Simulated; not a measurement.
## Sn on a Au site (surface) in a 3x3 cell of the 1x1 (111) surface of fcc Au (the real clean face reconstructs)

These are PBE (plane waves to 420 eV, PAW) values and carry that method's errors.

Set-up: 36 atoms, 7.2 Å thick at the start (thin: gaps and levels are the slab's own); mesh 4x4x1; 0.1 eV smearing; dipole correction on; 9 atoms held, the rest relaxed; start symmetry kept, larger cells not searched; no spin, no spin-orbit, no U.

| Quantity | Result |
|---|---|
| formation energy against fcc Au, beta tin | -16.4 kcal/mol |
| work function of the top face | 4.99 eV |
| change of the work function | -0.14 eV |
| change of the step from the bottom to the top vacuum level, against the clean slab | -0.18 eV |
| energy released by relaxation | 0.064 eV |
| largest move of any atom (the Sn atom, outwards from the Au site) | 0.22 Å |
